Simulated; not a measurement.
Some atoms of an NVE trajectory of PbTiO3 (tetragonal perovskite), cell Ti18Pb18O54, with the crystal as the starting point [in the run: it stayed crystalline; mean temperature 534 K (target 540 K); density 6.96 g/cm³, volume +15 % from the start crystal's; cell edges -1, -2, +18 % from the start crystal's; besides heat or pressure, so large a change may be the level's miss, or another phase or state]; time step 1.5 fs, velocity Verlet. Level of theory: PBE (plane waves, PAW). On the run's last frame a denser k-mesh moved the forces by 0.016 eV/Å rms, the static pressure by -0.10 GPa and the free energy by -4 meV/atom, which is about how far such values are converged.

```csv
atom,mass (u),x y z (Å),v (Å/fs),F (eV/Å)
O7,15.999,-0.04233 1.84560 8.21172,-0.001982 0.003967 -0.014821,-0.2666 0.3611 0.4134
O13,15.999,2.03889 3.82257 3.39629,-0.001714 0.003349 0.001023,-0.5122 -0.4387 0.2821
Ti19,47.867,1.99125 5.63800 7.49188,-0.002287 -0.000370 0.002568,-0.2003 0.7568 -0.1412
O26,15.999,1.93030 9.40531 5.62922,0.001894 0.002545 -0.005559,0.1080 -0.1800 1.3833
O32,15.999,3.90531 1.89362 3.37519,0.000005 -0.007245 -0.002044,-0.7857 0.0343 0.0219
O36,15.999,5.69666 1.82488 5.84055,0.003219 0.003484 -0.002886,-0.1056 -0.2294 1.4769
```

Problem. Give their positions one step later.

Solution. x' = x + vΔt + FΔt²/(2m), with 1 eV/(Å·u) = 0.0096485 Å/fs².
```
atom              x' y' z' (Å)
----  ------------------------
O7    -0.04549 1.85180 8.18977
O13    2.03597 3.82730 3.39802
Ti19   1.98778 5.63762 7.49570
O26    1.93322 9.40900 5.62182
O32    3.90478 1.88278 3.37214
O36    5.70141 1.82995 5.83722
```
